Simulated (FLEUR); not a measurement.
FLEUR run on Ti6PtAu (Pm-3, 8 atoms in the cell): self-consistent single point.

Method: LDA (Perdew-Zunger), all-electron FLAPW (FLEUR), scalar-relativistic valence.

The change in words: lattice scaled by 0.98. Reference geometry:
```xyz
8
Lattice="5.0561 0.0000 0.0000 0.0000 5.0561 0.0000 0.0000 0.0000 5.0561" Properties=species:S:1:pos:R:3 pbc="T T T"
Ti     0.0000     2.5281     3.8101
Ti     0.0000     2.5281     1.2461
Ti     3.8101     0.0000     2.5281
Ti     1.2461     0.0000     2.5281
Ti     2.5281     3.8101     0.0000
Ti     2.5281     1.2461     0.0000
Pt     0.0000     0.0000     0.0000
Au     2.5281     2.5281     2.5281
```

Reference input (self-consistent single point, DFT, LDA (Perdew-Zunger), all-electron FLAPW (FLEUR), scalar-relativistic valence): Kmax = 3.8 1/bohr; GmaxXC = 15.2 1/bohr; xcFunctional = pz; jspins = 1; l_soc = F; mode = gauss; fermiSmearingEnergy = 0.00499791 Htr; mesh (inpgen div1-3) = 5 5 5; inpgen gamma flag = false; Gmax = 15.2 1/bohr; numbands = 0; maxIterBroyd = 99. This run's input differs from it in these lines:

```diff
@@ -3,5 +3,5 @@
 &input film=f /
-5.0561500000 0.0000000000 0.0000000000
-0.0000000000 5.0561500000 0.0000000000
-0.0000000000 0.0000000000 5.0561500000
+4.9550270000 0.0000000000 0.0000000000
+0.0000000000 4.9550270000 0.0000000000
+0.0000000000 0.0000000000 4.9550270000
 1.8897261246
@@ -50,5 +50,5 @@
          <bravaisMatrix>
-            <row-1>    9.5547387448962890     0.0000000000000000     0.0000000000000000</row-1>
-            <row-2>    0.0000000000000000     9.5547387448962890     0.0000000000000000</row-2>
-            <row-3>    0.0000000000000000     0.0000000000000000     9.5547387448962890</row-3>
+            <row-1>    9.3636439699983640     0.0000000000000000     0.0000000000000000</row-1>
+            <row-2>    0.0000000000000000     9.3636439699983640     0.0000000000000000</row-2>
+            <row-3>    0.0000000000000000     0.0000000000000000     9.3636439699983640</row-3>
          </bravaisMatrix>
```

The program printed (abridged):

```
 Iteration:     1   Distance:      25.96684194 me/bohr^3
 Iteration:     2   Distance:      18.40676440 me/bohr^3
 Iteration:     3   Distance:       8.93341569 me/bohr^3
 Iteration:     4   Distance:       7.26391933 me/bohr^3
 Iteration:     5   Distance:       3.58928137 me/bohr^3
   [... 13 lines left out ...]
 Iteration:    19   Distance:       0.00007653 me/bohr^3
 Iteration:    20   Distance:       0.00001352 me/bohr^3
 Iteration:    21   Distance:       0.00001497 me/bohr^3
 Iteration:    22   Distance:       0.00000282 me/bohr^3
 Reset of history
 Run finished successfully
 Stop message:
   Structural relaxation: new displacements generated

[file out, last iteration]
             iter=     23
[...]
          total density-effective poten   -7.4113130467E+04
          total charge density-energy d   -9.4415627974E+02
 Updated energy parameters for spin:           1
[...]
 fermi energy and band-weighting factors:
   [... 7 lines left out ...]

[...]
FERMIE:
          first approx. to ef    (T=0)  :   0.418096 htr   (energy of the highest occ. eigenvalue)
          number of occ. states  (T=0)  :        583
          first approx. to seigv (T=0)  : -53.127433 htr
          sum of weights of occ. states :  52.536000
          sum of semicore charge        :   0.000000 e
          fermi energy=   0.41834 har   work function= -11.38353 ev
   [... lines left out ...]
          total moment                 =     0.00000
 Direct bandgap for spin            1 :    2.9699393079387626E-003  Htr
 ---->    free energy=                    -42586.0515136486 htr
   [... lines left out ...]
 TOTAL FORCE FOR ATOM TYPE=  1  X=  0.000   Y=  4.682   Z= -2.308
                       FX_TOT= 0.000000 FY_TOT= 0.000000 FZ_TOT=-0.000636
 TOTAL FORCE FOR ATOM TYPE=  2  X=  0.000   Y=  0.000   Z=  0.000
                       FX_TOT= 0.000000 FY_TOT= 0.000000 FZ_TOT= 0.000000
 TOTAL FORCE FOR ATOM TYPE=  3  X=  4.682   Y=  4.682   Z=  4.682
                       FX_TOT= 0.000000 FY_TOT= 0.000000 FZ_TOT= 0.000000
```

The run converged in 22 iterations. FLEUR gives forces in its relaxation mode, with a further iteration, so its stop message speaks of a relaxation. 

The starting cell comes from a database of computed structures (which also holds hypothetical and non-ambient phases and stackings), without a prior relaxation at this level. For this run, on top of that: lattice scaled by 0.98. Spin-orbit coupling is off. Spin polarisation is off. Values depend on the basis (sphere radii, cutoffs, local orbitals), which need not be converged. The log's line on a gap gives a spacing of levels on this mesh, which the program prints for metals too. Its "free energy" is here the internal energy, since this smearing mode prints TS = 0. Its "work function" is only the Fermi energy with its sign turned: a bulk cell has no vacuum level to measure from.

These are the values that this program gave, and no reference: the default basis lacks the next d shell.

Cost on one core of a shared machine: roughly 2 min.
